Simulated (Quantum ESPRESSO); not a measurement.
**Worked example: self-consistent single point of LaSi2Ag2 (I4/mmm, 5 atoms in the cell) in Quantum ESPRESSO**

Method: LDA (PZ), GBRV 1.5 ultrasoft (LDA) pseudopotentials (plane waves; Quantum ESPRESSO).

The input file:

```fortran
&CONTROL
  calculation = 'scf',
  prefix = 'run',
  outdir = './tmp',
  pseudo_dir = './',
  tprnfor = .true.,
  tstress = .true.,
/
&SYSTEM
  ibrav = 7,
  A = 4.326454000,
  C = 10.712054000,
  nat = 5,
  ntyp = 3,
  ecutwfc = 40,
  ecutrho = 320,
  occupations = 'smearing',
  smearing = 'fermi-dirac',
  degauss = 0.0073499,
/
&ELECTRONS
  conv_thr = 1e-10,
/
ATOMIC_SPECIES
La   138.9055  la_lda_v1.uspp.F.UPF
Si    28.0850  si_lda_v1.uspp.F.UPF
Ag   107.8682  ag_lda_v1.4.uspp.F.UPF
ATOMIC_POSITIONS {crystal}
La    0.000000000    0.000000000    0.000000000
Si    0.000000000    0.609610000    0.609610000
Si    0.000000000    0.390390000    0.390390000
Ag   -0.500000000    0.750000000    0.250000000
Ag   -0.500000000    0.250000000    0.750000000
K_POINTS {automatic}
5 5 5  0 0 0
```

Output, abridged:

```
     G-vector sticks info
     --------------------
     sticks:   dense  smooth     PW     G-vecs:    dense   smooth      PW
     Sum        2277    1139    337                65389    23125    3791

     bravais-lattice index     =            7
     lattice parameter (alat)  =       8.1758  a.u.
     unit-cell volume          =     676.5557 (a.u.)^3
     number of atoms/cell      =            5
     number of atomic types    =            3
     number of electrons       =        57.00
     number of Kohn-Sham states=           35
     kinetic-energy cutoff     =      40.0000  Ry
     charge density cutoff     =     320.0000  Ry
     scf convergence threshold =      1.0E-10
     mixing beta               =       0.7000
     number of iterations used =            8  plain     mixing
     Exchange-correlation=  SLA  PZ   NOGX NOGC
                           (   1   1   0   0   0   0   0)

     crystal axes: (cart. coord. in units of alat)
               a(1) = (   0.500000  -0.500000   1.237972 )
               a(2) = (   0.500000   0.500000   1.237972 )
               a(3) = (  -0.500000  -0.500000   1.237972 )

     reciprocal axes: (cart. coord. in units 2 pi/alat)
               b(1) = (  1.000000 -1.000000  0.000000 )
               b(2) = (  0.000000  1.000000  0.403887 )
               b(3) = ( -1.000000  0.000000  0.403887 )

     ./la_lda_v1.uspp.F.UPF
     Pseudo is Ultrasoft + core correction, Zval = 11.0
     Using radial grid of  995 points,  8 beta functions with:
     Q(r) pseudized with  8 coefficients,  rinner =    1.700   1.700   1.700
                                                       1.700   1.700   1.700
                                                       1.700

     ./si_lda_v1.uspp.F.UPF
     Pseudo is Ultrasoft + core correction, Zval =  4.0
     Using radial grid of  899 points,  6 beta functions with:
     Q(r) pseudized with  8 coefficients,  rinner =    0.900   0.900   0.900
                                                       0.900   0.900

     ./ag_lda_v1.4.uspp.F.UPF
     Pseudo is Ultrasoft + core correction, Zval = 19.0
     Using radial grid of  887 points,  6 beta functions with:
     Q(r) pseudized with  6 coefficients,  rinner =    1.300   1.300   1.300
                                                       1.300   1.300

     atomic species   valence    mass     pseudopotential
     La               11.00   138.90550     La( 1.00)
     Si                4.00    28.08500     Si( 1.00)
     Ag               19.00   107.86820     Ag( 1.00)

     16 Sym. Ops., with inversion, found

   Cartesian axes

     site n.     atom                  positions (alat units)
         1        La     tau(   1) = (   0.0000000   0.0000000   0.0000000  )
         2        Si     tau(   2) = (   0.0000000   0.0000000   1.5093597  )
         3        Si     tau(   3) = (   0.0000000   0.0000000   0.9665834  )
         4        Ag     tau(   4) = (   0.0000000   0.5000000   0.6189858  )
         5        Ag     tau(   5) = (  -0.5000000   0.0000000   0.6189858  )

     number of k points=    18  Fermi-Dirac smearing, width (Ry)=  0.0073
                       cart. coord. in units 2pi/alat
        k(    1) = (   0.0000000   0.0000000   0.0000000), wk =   0.0160000
        k(    2) = (  -0.2000000   0.0000000   0.0807773), wk =   0.1280000
        k(    3) = (  -0.4000000   0.0000000   0.1615546), wk =   0.1280000
   [... 15 lines left out ...]

     Dense  grid:    65389 G-vectors     FFT dimensions: (  72,  72,  72)

     Smooth grid:    23125 G-vectors     FFT dimensions: (  48,  48,  48)

     Initial potential from superposition of free atoms

     starting charge      55.9701, renormalised to      57.0000

     negative rho (up, down):  8.562E-02 0.000E+00

     Self-consistent Calculation

     iteration #  1     ecut=    40.00 Ry     beta= 0.70
     Davidson diagonalization with overlap
     ethr =  1.00E-02,  avg # of iterations =  2.0

     negative rho (up, down):  2.968E-03 0.000E+00

     total energy              =    -706.92026537 Ry
     estimated scf accuracy    <       8.40977303 Ry

     iteration #  2     ecut=    40.00 Ry     beta= 0.70
     Davidson diagonalization with overlap
     ethr =  1.00E-02,  avg # of iterations =  5.1

     negative rho (up, down):  1.254E-02 0.000E+00

     total energy              =    -710.79486548 Ry
     estimated scf accuracy    <      22.74549477 Ry

     iteration #  3     ecut=    40.00 Ry     beta= 0.70
     Davidson diagonalization with overlap
     ethr =  1.00E-02,  avg # of iterations =  2.8

     negative rho (up, down):  2.613E-02 0.000E+00

     total energy              =    -713.09726397 Ry
     estimated scf accuracy    <       1.67187515 Ry

   [... 9 blocks of this kind left out ...]

     iteration # 13     ecut=    40.00 Ry     beta= 0.70
     Davidson diagonalization with overlap
     ethr =  9.62E-12,  avg # of iterations =  4.7

     negative rho (up, down):  6.310E-02 0.000E+00

     total energy              =    -713.07580896 Ry
     estimated scf accuracy    <          5.3E-10 Ry

     iteration # 14     ecut=    40.00 Ry     beta= 0.70
     Davidson diagonalization with overlap
     ethr =  9.38E-13,  avg # of iterations =  4.4

     negative rho (up, down):  6.310E-02 0.000E+00

     End of self-consistent calculation

          k = 0.0000 0.0000 0.0000 (  2873 PWs)   bands (ev):

   -79.6888 -79.6839 -43.2400 -43.2375 -43.2375 -43.2326 -43.1968 -43.1968
   -19.9371  -3.6503  -3.4997  -3.4997   2.6380   5.1711   6.2873   6.7959
     6.9949   6.9949   7.9498   7.9498   8.0762   8.4317   8.7895   8.7897
     9.0471  11.3486  11.3486  12.0339  12.8789  12.8789  14.3379  14.8914
    14.9769  15.0274  15.0274

          k =-0.2000 0.0000 0.0808 (  2896 PWs)   bands (ev):

   -79.6884 -79.6844 -43.2395 -43.2338 -43.2336 -43.2334 -43.2012 -43.2010
   -19.9324  -3.6444  -3.6168  -3.4863   3.0073   5.1480   6.5840   6.8655
     6.9716   7.1078   7.6578   7.8328   7.9884   8.2842   8.4517   8.6352
     9.3667  10.5462  11.5634  11.7170  12.4861  13.4043  14.7277  14.8866
    14.9683  14.9883  15.0185

   [... 16 blocks of this kind left out ...]

     the Fermi energy is    12.6831 ev

!    total energy              =    -713.07580896 Ry
     estimated scf accuracy    <          1.4E-11 Ry
     smearing contrib. (-TS)   =      -0.00403431 Ry
     internal energy E=F+TS    =    -713.07177466 Ry

     The total energy is F=E-TS. E is the sum of the following terms:
     one-electron contribution =    -410.13908451 Ry
     hartree contribution      =     228.01802280 Ry
     xc contribution           =    -114.69690515 Ry
     ewald contribution        =    -416.25380780 Ry

     convergence has been achieved in  14 iterations

     negative rho (up, down):  6.310E-02 0.000E+00

     Forces acting on atoms (cartesian axes, Ry/au):

     atom    1 type  1   force =    -0.00000000    0.00000000    0.00000000
     atom    2 type  2   force =     0.00000000    0.00000000    0.01497498
     atom    3 type  2   force =     0.00000000    0.00000000   -0.01497498
     atom    4 type  3   force =     0.00000000    0.00000000   -0.00000000
     atom    5 type  3   force =    -0.00000000   -0.00000000    0.00000000

     Total force =     0.021178     Total SCF correction =     0.000000

     negative rho (up, down):  6.310E-02 0.000E+00
          total   stress  (Ry/bohr**3)                   (kbar)     P=      -76.92
  -0.00051621   0.00000000  -0.00000000          -75.94        0.00       -0.00
  -0.00000000  -0.00051621   0.00000000           -0.00      -75.94        0.00
  -0.00000000   0.00000000  -0.00053618           -0.00        0.00      -78.87

   JOB DONE.
```

The run converged in 14 iterations.

The starting cell comes from a database of computed structures (which also holds hypothetical and non-ambient phases and stackings), without a prior relaxation at this level. Its lattice was rescaled by up to half a per cent. With a pressure of about -8 GPa the cell is away from its equilibrium volume at this level.

Cost on one core of a shared machine: roughly 2 min.
